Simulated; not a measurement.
Surface energy of the (331) surface of bcc W in its 1x1 cell, outermost plane spacing 0.37 Å in the ideal cut, worked from total energies, which count from the potentials' own zero.

Computed with PBE (plane waves to 420 eV, PAW).

Model: 29-atom slab, 10.2 Å thick at the start (thin: gaps and levels are the slab's own), 9x4x1 mesh, Fermi-Dirac 0.1 eV, dipole correction, all atoms relaxed; held to the part of the start's symmetry that mesh and held atoms allow; no spin, no spin-orbit, no U.

| quantity | value |
|---|---|
| slab, W29 | -301140.5052 eV |
| bulk cell, W, on the slab's in-plane mesh | -10384.8230 eV |
| area of one face | 44.198 Å² |

Problem. What surface energy follows, as the mean over the slab's two faces?

Solution. the slab holds N = 29 bulk cells, so E(slab) − N·E(bulk) = 19.363 eV. Divided by 2A = 88.40 Å² this is 219.0 meV/Å², and with 1 eV/Å² = 16.02 J/m², γ = 3.51 J/m².
